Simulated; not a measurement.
Functionals compared on monolayer 1H MoSe2, in the program (plane waves, PAW). The structure was relaxed with PBE; the other rows are single points on it. Cutoff 420 eV (500 eV for r2SCAN). HSE06 used the coarser mesh 6x6x1.

Model: 3-atom slab, 12x12x1 mesh, Fermi-Dirac 0.025 eV, dipole correction, all atoms relaxed; symmetry of the start imposed; no spin, no spin-orbit, no U. These notes are the PBE run's.

```csv
functional,gap of the slab on its k-mesh (eV),highest filled level below the top vacuum level (eV),rough cost of the single point
PBE,1.45,5.32,–
LDA,1.45,5.59,about 18 core-seconds (a rough figure)
PBEsol,1.45,5.38,around 21 core-seconds (rough)
r2SCAN,?,?,about 40 core-seconds (a rough figure)
```

Task: Fill in the missing entries.

Result: 
- r2SCAN, gap of the slab on its k-mesh (eV): 1.54
- r2SCAN, highest filled level below the top vacuum level (eV): 5.54

The program is a code for electronic structure.
